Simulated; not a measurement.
## Response to strain in Cu3SbS4

Take Cu3SbS4 (space group I-42m, No. 121; a = 5.3398 Å, c = 10.6351 Å) as the base.

Strains are applied to the cell and any free atomic positions relax.

Method: PBEsol, scalar-relativistic without spin-orbit coupling.

Notes on the quantities. energy relative to the base: free energy F.

| isotropic strain (%) | energy relative to the base (meV/atom) |
|---|---|
| 0 | 0.0 |
| 0.75 | ? |
| 1.5 | 9.2 |
| 2.25 | 20.2 |
| 3 | 35.0 |

Fit ΔE = Aε² + Bε³ (ε in %) to the rows shown and predict the withheld row.

Least squares on the printed values gives A = 4.29 and B = -0.13 meV/atom (largest residual 0.0 meV/atom); this predicts 2.4 meV/atom, and the run gives 2.4 meV/atom, in agreement.

No phonon test of stability was made. All final runs are without spin polarisation.
